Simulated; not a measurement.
**MgO: energy against strain**

MgO (rock salt, Fm-3m, 9.621 Å³/atom at rest) under an equal strain ε in the (001) plane with the normal axis free, as in a coherent film. PBE in a plane-wave DFT program (PAW, default set), 420 eV, 13×13×13 Γ-centred mesh, Fermi-Dirac smearing 0.05 eV; ions are relaxed within the symmetry of each cell.

Here s stands for strain and y for E less E0.

```csv
strain (%),E less E0 (meV/atom)
-1.50,4.28
-1.00,1.88
-0.50,0.48
0.00,0.00
0.50,0.44
1.00,1.72
1.50,3.77
3.00,?
```

Fit y of the 7 rows that show it with a parabola. Least squares gives y = 0.010 - 0.1350·s + 1.7852·s². Residuals (row less fit): 0.051, -0.050, -0.044, -0.010, 0.051, 0.060, -0.054; standard error 0.064 (degrees of freedom: 4). Twice the quadratic coefficient over the volume, 2 × 1.7852 meV × 10⁴ × 0.1602 / 9.621 Å³, is twice the biaxial elastic modulus of this plane = 595 ± 9 GPa.

Task: Estimate the missing y (s = 3.00); what did the run itself give?

Result: y = 0.010 - 0.1350 × 3.0 + 1.7852 × 3.0² = 15.672 meV/atom. The calculation gives 14.20 meV/atom, 1.472 meV/atom below the prediction (10.4 % of the range of y in the table). The row lies outside the fitted rows, so this is an extrapolation. From the scatter of the fitted rows alone, a prediction at this place has a standard error of 0.244 meV/atom, so the miss is 6.0 times that.

One order more, fitted to all 13 runs of the series, follows each within 0.03, so the miss is the next term of a smooth law. Rows are the converged runs of the series near zero and its far end; series whose fitted rows scatter by over a few per cent of the range, as at a crossing or softening among them, aren't shown in this form. Most that stay on the fit to the last digits aren't either.
